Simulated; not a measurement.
Carrier properties of MgS (Immm)

Input:

```yaml
crystal:
  lattice:
    - [-0.01179, 2.58371, 2.59477]
    - [2.58371, -0.01179, 2.59477]
    - [2.57192, 2.57192, 0.00000]
  atoms:
    - { symbol: Mg, position: [0.00000, 0.00000, 0.00000] }
    - { symbol: S, position: [0.50000, 0.50000, 0.50000] }
```

Method: PBEsol with spin-orbit coupling, rigid bands (plane waves, PAW). Condition of this run: uniaxial stress along [110] of 1 GPa (compression positive) (the target of the relaxation). How the cell was made: cell and atoms relaxed with PBEsol, then loaded as said.

The band gap is 2.67 eV and the electron conductivity mass (300 K, dilute) is 0.37 (x), 0.37 (y), 0.33 (z) mₑ. The hole conductivity mass (300 K, dilute) is 1.58 (x), 1.58 (y), 1.11 (z) mₑ, the effective density of states N_c (300 K) is 1.4e19 cm⁻³ and the effective density of states N_v (300 K) is 5.0e19 cm⁻³. The density-of-states mass, electrons comes out as 0.68 mₑ and the density-of-states mass, holes is 1.57 mₑ. The Seebeck coefficient, n-type 1e19 cm⁻³, 300 K comes out as -258 μV/K, the best n-type power factor at 300 K for τ = 10 fs (best axis; densities from 1e16 to 1e21 cm⁻³ tried, whether or not they can be reached) is 7.3 μW/(cm·K²) at 1e20 cm⁻³ and the Seebeck coefficient, p-type 1e19 cm⁻³, 300 K is 414 μV/K.

The conductivity masses are the diagonal elements of the inverted conductivity tensor on the cube axes of the rocksalt parent. Under this stress x and y are not principal axes: for holes the xy element is large, and they are much lighter along [110] than along [1-10], though x and y show equal values.

Rigid bands; masses and Seebeck coefficients take one relaxation time τ for all states and one kind of carrier; polarons and phonon drag are left out.
